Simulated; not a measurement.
The reference is ScAl$_{3}$ in the Cu3Au type structure (space group Pm-3m, No. 221; a = 4.107 Å; relaxed with 0.1 eV smearing). Axes: x, y, z lie along the cube axes.

The values are results of Kohn–Sham DFT with the PBE functional, run with PAW and 420 eV plane waves, spin-orbit coupling left out, not measurements.

It is then changed as follows: tensor shear ε_xy = +1.67 % (engineering shear γ = 0.0334), atoms relaxed at fixed cell.

**Question.** Predict the new stress.

**Answer.** The stress (xx, yy, zz, yz, xz, xy; compression positive) is (0.2, 0.2, 0.0, 0.0, 0.0, -2.4) GPa.

**Question.** What happens to the energy relative to the base?

**Answer.** The energy increases by 4.2 meV/atom.

The cells carry an imposed strain or load. Whether these cells are dynamically stable was not tested. All final runs are without spin polarisation.
